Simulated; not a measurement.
Start of a relaxation of Rh-slab on ZrB2(0001), Zr-ended-slab (a run towards one local minimum of the spacing) (layers strained to one cell):

```
CELL_PARAMETERS angstrom
      5.43177     0.00000     0.00000
     -2.71589     4.70405     0.00000
      0.00000     0.00000    34.45700
ATOMIC_POSITIONS crystal
  Zr 0.00000 0.00000 0.26120
  Zr 0.33333 0.66667 0.26120
  Zr 0.66667 0.33333 0.26120
  Zr 0.00000 0.00000 0.36335
  Zr 0.33333 0.66667 0.36335
  Zr 0.66667 0.33333 0.36335
  Zr 0.00000 0.00000 0.46551
  Zr 0.33333 0.66667 0.46551
  Zr 0.66667 0.33333 0.46551
  B  0.33333 0.33333 0.31227
  B  0.66667 0.00000 0.31227
  B  0.00000 0.66667 0.31227
  B  0.33333 0.00000 0.31227
  B  0.66667 0.66667 0.31227
  B  0.00000 0.33333 0.31227
  B  0.33333 0.33333 0.41443
  B  0.66667 0.00000 0.41443
  B  0.00000 0.66667 0.41443
  B  0.33333 0.00000 0.41443
  B  0.66667 0.66667 0.41443
  B  0.00000 0.33333 0.41443
  Rh 0.16667 0.33333 0.54831
  Rh 0.16667 0.83333 0.54831
  Rh 0.66667 0.33333 0.54831
  Rh 0.66667 0.83333 0.54831
  Rh 0.00000 0.00000 0.61181
  Rh 0.00000 0.50000 0.61181
  Rh 0.50000 0.00000 0.61181
  Rh 0.50000 0.50000 0.61181
  Rh 0.83333 0.16667 0.67531
  Rh 0.83333 0.66667 0.67531
  Rh 0.33333 0.16667 0.67531
  Rh 0.33333 0.66667 0.67531
  Rh 0.16667 0.33333 0.73882
  Rh 0.16667 0.83333 0.73882
  Rh 0.66667 0.33333 0.73882
  Rh 0.66667 0.83333 0.73882
```

These are PBE+D3(BJ) (plane waves to 420 eV, PAW) values and carry that method's errors. Scalar-relativistic, without spin–orbit coupling. Its k-point mesh 7×7×1, Fermi–Dirac width 0.05 eV. A dipole correction is on.

Held fixed: the whole cell; x and y of atoms 30, 31, 32, 33, 34, 35, 36, 37 are held; free forces relaxed under 0.02 eV/Å.

Q: What does it relax into, and how much energy is released?

A: The energy falls by 1.994 eV, and the end has space group P3m1, which the start had and the run cannot lower; the largest move of an atom within the cell is 0.370 Å (Rh22).

```
CELL_PARAMETERS angstrom
      5.43177     0.00000     0.00000
     -2.71589     4.70405     0.00000
      0.00000     0.00000    34.45700
ATOMIC_POSITIONS crystal
  Zr 0.00000 0.00000 0.26938
  Zr 0.33333 0.66667 0.26942
  Zr 0.66667 0.33333 0.26939
  Zr 0.00000 0.00000 0.36983
  Zr 0.33333 0.66667 0.36983
  Zr 0.66667 0.33333 0.36975
  Zr 0.00000 0.00000 0.47134
  Zr 0.33333 0.66667 0.47090
  Zr 0.66667 0.33333 0.47190
  B  0.33338 0.33335 0.31858
  B  0.66665 0.00003 0.31858
  B  0.99997 0.66662 0.31858
  B  0.33338 0.00003 0.31858
  B  0.66665 0.66662 0.31858
  B  0.99997 0.33335 0.31858
  B  0.33369 0.33316 0.42116
  B  0.66684 0.00053 0.42116
  B  0.99947 0.66631 0.42116
  B  0.33369 0.00053 0.42116
  B  0.66684 0.66631 0.42116
  B  0.99947 0.33316 0.42116
  Rh 0.16829 0.33659 0.53758
  Rh 0.16829 0.83171 0.53758
  Rh 0.66667 0.33333 0.54447
  Rh 0.66341 0.83171 0.53758
  Rh 0.00000 0.00000 0.60405
  Rh 0.00238 0.50119 0.60445
  Rh 0.49881 0.99762 0.60445
  Rh 0.49881 0.50119 0.60445
  Rh 0.83333 0.16667 0.66663
  Rh 0.83333 0.66667 0.66663
  Rh 0.33333 0.16667 0.66663
  Rh 0.33333 0.66667 0.66698
  Rh 0.16667 0.33333 0.72899
  Rh 0.16667 0.83333 0.72899
  Rh 0.66667 0.33333 0.72876
  Rh 0.66667 0.83333 0.72899
```
